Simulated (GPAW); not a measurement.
A self-consistent single point of CdI₂ (P1, 3 atoms in the cell) with GPAW.

Method: PBEsol, GPAW PAW datasets PBEsol (made by gpaw-setup) (plane waves; GPAW).

The change in words: atoms moved at random. Reference geometry:
```xyz
3
Lattice="4.2910 0.0000 0.0000 -2.1455 3.7161 0.0000 0.0000 0.0000 7.3036" Properties=species:S:1:pos:R:3 pbc="T T T"
Cd     0.0000     0.0000     0.0000
I      0.0000     2.4774     1.7221
I      2.1455     1.2387     5.5815
```

Reference input (self-consistent single point, DFT PBEsol, plane waves, GPAW PAW datasets PBEsol (made by gpaw-setup)): mode = pw; ecut = 550 eV; xc = PBEsol; kpts = 5 5 3; mesh shift (steps) = 0 0 0; occupations.name = fermi-dirac; occupations.width = 0.01 eV; nbands = -8; convergence.bands = -6; symmetry.symmorphic = false; symmetry.tolerance = 0.0005; maxiter = 120. This run's input differs from it in these lines:

```diff
@@ -8,5 +8,5 @@
                     [0.000000, 0.000000, 7.303580]],
-              scaled_positions=[[0.000000, 0.000000, 0.000000],
-                                [0.333333, 0.666667, 0.235790],
-                                [0.666667, 0.333333, 0.764210]],
+              scaled_positions=[[-0.003603, -0.007252, -0.003229],
+                                [0.321514, 0.660750, 0.236179],
+                                [0.682089, 0.346502, 0.767050]],
               pbc=True)
```

Output, abridged:

```
     iter     time        total  log10-change:
                         energy   eigst   dens
iter:   1 --:--:--    -6.828809   +0.00
iter:   2 --:--:--    -6.750123   -1.18  -1.32
iter:   3 --:--:--    -6.535111   -1.53  -1.36
iter:   4 --:--:--    -6.517680   -2.95  -1.57
iter:   5 --:--:--    -6.501309   -3.10  -1.73
iter:   6 --:--:--    -6.498597   -3.72  -2.13
iter:   7 --:--:--    -6.496714c  -3.61  -2.33
iter:   8 --:--:--    -6.496655c  -5.04  -3.01
iter:   9 --:--:--    -6.496380c  -4.40  -3.01
iter:  10 --:--:--    -6.496349c  -6.34  -3.44
iter:  11 --:--:--    -6.496333c  -6.40  -3.61
iter:  12 --:--:--    -6.496331c  -7.15  -3.70
iter:  13 --:--:--    -6.496330c  -7.16  -3.77
iter:  14 --:--:--    -6.496329c  -7.95c -3.94
iter:  15 --:--:--    -6.496326c  -6.80  -3.99
iter:  16 --:--:--    -6.496326c  -7.60c -4.28c
Converged after 16 iterations.

Dipole moment: (0.012028, 0.701170, 1.136351) |e|*Ang

Energy contributions relative to reference atoms: (reference = -539022.310916)

Kinetic:        +16.756629
Potential:      -15.299534
External:        +0.000000
XC:              -7.983397
Entropy (-ST):   -0.000000
Local:           +0.029976
SIC:             +0.000000
--------------------------
Free energy:     -6.496326
Extrapolated:    -6.496326

Showing only first 2 kpts
 Kpt  Band  Eigenvalues  Occupancy
  0    11      1.89429    2.00000
  0    12      1.93297    2.00000
  0    13      4.35023    0.00000
  0    14      6.34858    0.00000

  1    11      1.94459    2.00000
  1    12      1.97159    2.00000
  1    13      5.02203    0.00000
  1    14      6.35254    0.00000

Fermi level: 3.18805

Gap: 2.379 eV
Transition (v -> c):
   [... lines left out ...]
Direct gap: 2.417 eV
Transition at: (s=0, k=0, n=12, [0.00, 0.00, 0.00])
Energy (eV): -6.496326

Forces in eV/Ang:
  0 Cd   -0.00025    0.08659    0.18158
  1 I     0.03908    0.00241   -0.26412
  2 I    -0.03882   -0.08886    0.08207

Stress tensor:
     0.007784    -0.000201    -0.001039
    -0.000201     0.007769    -0.001221
    -0.001039    -0.001221     0.006614
Stress (GPa, Voigt): [ 1.2471  1.2447  1.0597 -0.1956 -0.1664 -0.0322]
```

The run converged in 16 iterations. GPAW prints stress with tension positive. Against the reference run the free energy rises by 1.4 meV/atom, the pressure goes from -1.37 to -1.18 GPa, the largest force goes from 0.228 to 0.267 eV/Å and the gap on the mesh moves little (2.388 to 2.379 eV).

The starting cell comes from a database of computed structures (which also holds hypothetical and non-ambient phases and stackings), without a prior relaxation at this level. For this run, on top of that: atoms moved at random. Spin-orbit coupling is off.

Cost on one core of a shared machine: roughly 50 s.
